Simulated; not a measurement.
TiO2: energy against strain

TiO2 (anatase, I4_1/amd, 11.312 Å³/atom at rest, c along z) under a strain ε along c (axis z), the other axes held. PBEsol in a plane-wave DFT program (PAW, default set), 420 eV, 12×12×12 Γ-centred mesh, Fermi-Dirac smearing 0.05 eV; ions are relaxed within the symmetry of each cell.

Here s stands for strain and y for E less E0.

```csv
strain (%),E less E0 (meV/atom)
-1.20,0.99
-0.60,0.25
0.00,0.00
0.60,0.23
1.20,0.96
3.00,?
```

Taking a parabola for y over the 5 complete rows: Least squares gives y = -0.003 - 0.0133·s + 0.6786·s². Residuals (row less fit): 0.000, 0.001, 0.003, -0.003, 0.002; standard error 0.003 (degrees of freedom: 2). Twice the quadratic coefficient over the volume, 2 × 0.6786 meV × 10⁴ × 0.1602 / 11.312 Å³, is the elastic constant C33 = 192 ± 0.7 GPa.

### Question
What does the fit predict for y at s = 3.00, and does the calculated value agree with it within the uncertainty of the extrapolation?

### Answer
y = -0.003 - 0.0133 × 3.0 + 0.6786 × 3.0² = 6.064 meV/atom. The calculation gives 6.05 meV/atom, 0.014 meV/atom below the prediction (0.2 % of the range of y in the table). The row lies outside the fitted rows, so this is an extrapolation. The fitted rows scatter only by rounding.

One order more, fitted to all 11 runs of the series, follows each within 0.01, so the energy is smooth in strain. The miss at 3 % is within the uncertainty that the rounded rows give the extrapolation, so the two agree, and the miss can't be put down to a term past the parabola. The primitive cell can neither tilt nor turn polar against its symmetry, as such crystals can under strain. TiO2 is here one of several forms; rutile is the usual stable one. Rows are the converged runs of the series near zero and its far end; series whose fitted rows scatter by over a few per cent of the range, as at a crossing or softening among them, aren't shown in this form. Most that stay on the fit to the last digits aren't either.
